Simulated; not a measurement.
Cell and atoms of amorphous Si24O49Ba:

```xyz
74
Lattice="10.4118 0.0000 0.0000 0.0000 10.4118 0.0000 0.0000 0.0000 10.4118" Properties=species:S:1:pos:R:3 pbc="T T T"
Si     7.0420     5.3693     3.2458
Si     0.7552     5.9735     7.5044
Si     9.7311     4.4743     2.6653
Si     5.3214     9.7681     0.5603
Si     0.6327     1.5501    10.0348
Si     2.9683     8.5050     1.6891
Si     9.8217     0.7053     2.4039
Si     3.8597     0.7998     2.4697
Si     8.4629     1.4460     5.1094
Si     1.4161     4.3113     5.0104
Si     0.2326     8.2987     2.2004
Si     3.7832     1.6974    10.0504
Si     9.8186     0.1140     7.6353
Si     6.3067     3.6508     5.3421
Si     8.7491     7.9216     6.7484
Si     7.2695     9.1292     4.6087
Si     3.2372     7.6749     6.7993
Si     6.1413     6.8127     5.8688
Si    10.2691     4.5838    10.1873
Si     7.6005     3.9908     0.8242
Si     2.2333     7.0604     4.0238
Si     3.6210     2.0424     5.4435
Si     7.9291     9.1346     1.5975
Si     2.4596     0.0544     7.7093
O      3.2765     9.0537     7.7357
O      6.0405     8.5146     5.4535
O      0.3784     3.9617     3.7965
O      6.3809     6.4915     4.2100
O      6.2950     3.9758     3.7395
O      0.4341     5.5823     9.0493
O      4.6669     6.8909     6.7276
O      0.4429     1.2823     1.2238
O      3.8484     2.9807     9.1725
O      0.1758     5.0420     1.3448
O      8.7084     3.3691     1.9406
O      7.3089     0.3443     4.8014
O      9.4650     1.5270     3.7859
O      0.6186     3.1511     9.8428
O      1.4568     8.2566     1.0804
O      7.7137     2.8277     5.5493
O      8.6405     4.5574    10.0360
O      5.3043     0.1841     1.9877
O      9.9195     0.8431     9.1073
O      7.2332     8.7914     3.0134
O      8.4762     0.2665     1.5886
O      3.2831     7.3437     2.7975
O      3.8573     1.3857     3.9665
O      2.3886     5.5200     4.5045
O      3.4142     1.8282     1.2441
O      5.0242     2.7526     5.8442
O      8.6886     8.5255     5.2247
O      6.4738     3.1579     0.1219
O      4.1760     8.5637     0.5898
O      2.8472     9.9395     2.4623
O      2.2553     6.6154     7.5710
O      6.7917     9.0707     0.4007
O      9.2069     8.0815     1.4195
O      2.3494     3.0271     5.2981
O      0.7119     7.2950     3.4208
O      9.3375     1.0944     6.4468
O      2.6070     8.0095     5.3140
O      0.9524    10.1249     7.2734
O      0.7192     4.7182     6.4396
O      2.2009     0.8897     9.3392
O      6.9109     5.3430     1.6022
O      6.2261     5.0079     6.2387
O      3.2344     1.0299     6.6810
O      4.8249     0.4300     9.8176
O      7.4149     7.0211     6.9899
O      8.6898     5.4533     3.4759
O      8.8789     9.2097     7.7818
O     10.1016     7.0553     6.9525
O      0.1194     9.7506     2.9426
Ba     5.4579     4.7663     8.8383
```

All values below come from PBE, scalar-relativistic without spin-orbit coupling (plane waves to 420 eV, PAW).

It comes from a melt-quench run on a machine-learned potential (CHGNet), relaxed afterwards by DFT. O atoms were pushed apart under 1.9 Å during the dynamics, to hinder bonds among them. The hot cell started wider than the set density and was brought back towards it in steps. It is the lowest in DFT energy of 2 quenches. It is a model cell: composition and starting density were chosen by hand, and all elements were melted together. No dispersion term was used. Its density started from a set value of 2.35 and ended at 2.35 g/cm³. Cooling (nominally 480 K/ps over its main leg) ran many orders faster than in experiment, which tends to leave more defects and strain. Values belong to this one cell and scatter from quench to quench. The volume was held where the preparation left it, at a PBE pressure of -1.0 GPa (tension). Stress components on the final sampling reach 3.5 GPa.

Neighbours within Si-Si 2.60 Å, Si-O 2.04 Å, Si-Ba 3.59 Å, O-O 1.58 Å, O-Ba 3.37 Å, Ba-Ba 4.73 Å count as bonded. Two cations that share two anions don't count as bonded, nor two that share one unless they lie closer than Si-Si 2.38 Å, Si-Ba 3.49 Å, Ba-Ba 4.60 Å.

Problem. Give the coordination numbers, mean bond lengths and angles.

Solution. 
```yaml
Mean coordination of Si by anions: 4.04 (23 with 4, 1 with 5); 1 close contacts or bonds to cations besides
Mean coordination of O: 2.06 (46 with 2, 3 with 3)
Mean coordination of Ba by anions: 4.00 (1 with 4); 1 close contacts or bonds to cations besides
Mean Si-O bond: 1.652 Å (spread 0.052 Å, 97 counted)
Mean O-Ba bond: 2.699 Å (spread 0.253 Å, 4 counted)
Bond angle at Si: mean 108.9°, spread 11.6° (the close contact to Ba counted as a bond)
Bond angle at O: mean 131.4°, spread 15.6°
Bond angle at Ba: mean 104.1°, spread 41.2° (the close contact to Si counted as a bond)
```

Problem. Which atoms depart from the most common coordination of their element?

Solution. Si18 has 5 (O28 1.71 Å, O31 1.71 Å, O69 1.71 Å, O26 1.75 Å, O66 1.84 Å); Si20 has 4 by anions, and 5 only with its close contact to Ba (O52 1.57 Å, O41 1.69 Å, O35 1.69 Å, O65 1.71 Å, Ba74 3.31 Å); O31 has 3 (Si17 1.63 Å, Si18 1.71 Å, Ba74 3.10 Å); O64 has 3 (Si5 1.84 Å, Si24 1.85 Å, Si12 1.91 Å); O66 has 3 (Si14 1.63 Å, Si18 1.84 Å, Ba74 2.72 Å).

Problem. List the pairs of like atoms that count as bonded by the rules above.

Solution. There are none by these rules.
